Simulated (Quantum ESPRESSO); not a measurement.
A self-consistent single point of MnCrB2 (P1, 4 atoms in the cell) with Quantum ESPRESSO.

Computed with PBEsol, SSSP 1.1.2 efficiency (PBE) pseudopotentials (plane waves; Quantum ESPRESSO).

The change in words: atoms moved at random. Reference geometry:
```xyz
4
Lattice="2.9312 0.0000 0.0000 0.0000 1.4843 3.8741 0.0000 -1.4843 3.8741" Properties=species:S:1:pos:R:3 pbc="T T T"
Mn     0.0000     0.0000     1.1201
Cr     1.4656     0.0000     6.6408
B      1.4656     0.0000     4.3874
B      0.0000     0.0000     3.3483
```
Moments meant for the start (each program seeds them in its own way; μB, in the order of the atoms Mn Cr B B): 4.0 3.0 0.0 0.0.

Reference input (self-consistent single point, DFT, PBEsol, plane waves, SSSP 1.1.2 efficiency (PBE) pseudopotentials): ecutwfc = 50 Ry; ecutrho = 400 Ry; occupations = smearing; smearing = gaussian; degauss = 0.0073499 Ry; nspin = 2; input_dft = pbesol; potentials = {Mn: mn_pbe_v1.5.uspp.F.UPF, Cr: cr_pbe_v1.5.uspp.F.UPF, B: b_pbe_v1.4.uspp.F.UPF}; K_POINTS = automatic 7 7 7 0 0 0; conv_thr = 1e-10 Ry; mixing_beta = 0.5. This run's input differs from it in these lines:

```diff
@@ -32,6 +32,6 @@
 ATOMIC_POSITIONS crystal
-Mn    0.0000000000    0.1445600000    0.1445600000
-Cr    0.5000000000    0.8570700000    0.8570700000
-B     0.5000000000    0.5662400000    0.5662400000
-B     0.0000000000    0.4321300000    0.4321300000
+Mn    0.0028110000    0.1511100000    0.1338260000
+Cr    0.4958900000    0.8544280000    0.8537900000
+B     0.4968000000    0.5605340000    0.5751670000
+B     0.0044990000    0.4339280000    0.4372170000
 K_POINTS automatic
```

Log, with long lists cut:

```
     Self-consistent Calculation

     iteration #  1     ecut=    50.00 Ry     beta= 0.50

     negative rho (up, down):  1.451E-04 9.445E-04

     total energy              =    -393.51389203 Ry
     estimated scf accuracy    <      10.68353954 Ry

     total magnetization       =     2.10 Bohr mag/cell
     absolute magnetization    =     2.40 Bohr mag/cell

     iteration #  2     ecut=    50.00 Ry     beta= 0.50

     negative rho (up, down):  4.783E-04 1.302E-03

     total energy              =    -395.79122498 Ry
     estimated scf accuracy    <      46.82463131 Ry

     total magnetization       =     0.46 Bohr mag/cell
   [... lines left out ...]

     total energy              =    -399.09255286 Ry
     estimated scf accuracy    <          5.3E-10 Ry

     total magnetization       =     1.99 Bohr mag/cell
     absolute magnetization    =     2.19 Bohr mag/cell

     iteration # 21     ecut=    50.00 Ry     beta= 0.50

     negative rho (up, down):  4.148E-04 8.022E-04

     Magnetic moment per site  (integrated on atomic sphere of radius R)
     atom   1 (R=0.298)  charge= 12.4990  magn=  1.6329
     atom   2 (R=0.304)  charge= 11.4405  magn=  0.2709
     atom   3 (R=0.249)  charge=  1.4046  magn= -0.0325
     atom   4 (R=0.249)  charge=  1.4069  magn= -0.0209
     End of self-consistent calculation

     Number of k-points >= 100: set verbosity='high' to print the bands.

     the Fermi energy is    17.6106 ev

!    total energy              =    -399.09255286 Ry
     estimated scf accuracy    <          3.3E-11 Ry
     smearing contrib. (-TS)   =      -0.00096588 Ry
     internal energy E=F+TS    =    -399.09158698 Ry

     total magnetization       =     1.99 Bohr mag/cell
     absolute magnetization    =     2.19 Bohr mag/cell

     convergence has been achieved in  21 iterations

     negative rho (up, down):  4.148E-04 8.022E-04

     Forces acting on atoms (cartesian axes, Ry/au):

     atom    1 type  1   force =    -0.00588218   -0.01860775   -0.00285994
     atom    2 type  2   force =     0.00940421   -0.00419649    0.01378709
   [... lines left out ...]
     Total force =     0.037021     Total SCF correction =     0.000009
   [... lines left out ...]

     negative rho (up, down):  4.148E-04 8.022E-04
          total   stress  (Ry/bohr**3)                   (kbar)     P=     -107.58
  -0.00060852   0.00000855  -0.00000509          -89.52        1.26       -0.75
   0.00000855  -0.00077252  -0.00002668            1.26     -113.64       -3.92
  -0.00000509  -0.00002668  -0.00081294           -0.75       -3.92     -119.59

   JOB DONE.
```

The run converged in 21 iterations. Against the reference run the free energy rises by 3.8 meV/atom, the pressure stays near -10.76 GPa while the xx stress (positive for compression) goes from -9.31 to -8.95 GPa, the largest force goes from 0.361 to 0.507 eV/Å and the size of the net moment hardly changes (0.51 to 0.50 μB/atom).

The starting cell comes from a database of computed structures (which also holds hypothetical and non-ambient phases and stackings), without a prior relaxation at this level. For this run, on top of that: atoms moved at random. The Mn and Cr moments were started parallel; an antiparallel order is also possible in this cell and was not tried here, so the state shown need not be the lowest. With a pressure of about -11 GPa the cell is away from its equilibrium volume at this level.

Cost on one core of a shared machine: roughly 5 min.
